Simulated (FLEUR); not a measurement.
**Parameter sweep on TiS2 (P-3m1, 3 atoms in the cell)**

```
TiS2
1.0
    1.67158    -2.89527     0.00000
    1.67158     2.89527     0.00000
    0.00000     0.00000     5.58828
Ti S
1 2
Direct
  0.00000   0.00000   0.00000
  0.33333   0.66667   0.25000
  0.66667   0.33333   0.75000
```

Base run A: PBE, all-electron FLAPW (FLEUR), scalar-relativistic valence, self-consistent single point.

Its settings: Kmax = 4 1/bohr; GmaxXC = 16 1/bohr; xcFunctional = pbe; jspins = 1; l_soc = F; mode = hist; fermiSmearingEnergy = 0.00367493 Htr; mesh (inpgen div1-3) = 9 9 5; inpgen gamma flag = false; Gmax = 16 1/bohr; numbands = 0; maxIterBroyd = 15; imix = Anderson; alpha = 0.05; precondParam = 0; minDistance = 1e-05 me/bohr^3; ctail = T; kcrel = 0; coretail_lmax = 0; theta = 0.

The starting cell has typed, rounded lattice constants, without a prior relaxation at this level. Its lattice was rescaled by a random factor within 2.5 % of one. Spin polarisation is off, so a magnetic state, if there is one, cannot be reached. Values depend on the basis (sphere radii, cutoffs, local orbitals), which need not be converged.

ΔF is the free energy per atom less that of run A. 

```json
[
 {"run": "A", "lo": "{Ti: [SCLO 3s, SCLO 3p], S: []}", "ΔF (meV/atom)": "0.00", "largest force (eV/Å)": "0.587"},
 {"run": "B", "lo": "{Ti: [SCLO 3s, SCLO 3p], S: [SCLO 3s eDeriv=2]}", "ΔF (meV/atom)": "-0.34", "largest force (eV/Å)": "0.587"},
 {"run": "C", "lo": "{Ti: [SCLO 3s, SCLO 3p], S: [SCLO 3s eDeriv=2, SCLO 3p eDeriv=2]}", "ΔF (meV/atom)": "-4.8", "largest force (eV/Å)": "0.595"},
 {"run": "D", "lo": "{Ti: [SCLO 3s, SCLO 3p, SCLO 3d eDeriv=2], S: [SCLO 3s eDeriv=2, SCLO 3p eDeriv=2, SCLO 3d eDeriv=2]}", "ΔF (meV/atom)": "-14.7", "largest force (eV/Å)": "0.591"}
]
```

Run C against A: The free energy goes down by 4.8 meV/atom and the largest force hardly changes (0.587 to 0.595 eV/Å).

Run D against A: The free energy falls by 14.7 meV/atom and the largest force hardly changes (0.587 to 0.591 eV/Å).

Run B against A: The free energy is nearly the same (within 1 meV/atom) and the largest force stays at 0.587 eV/Å.

Left out of this page: 1 run of the series outside the window shown, repeating another row's setting, or not comparable.
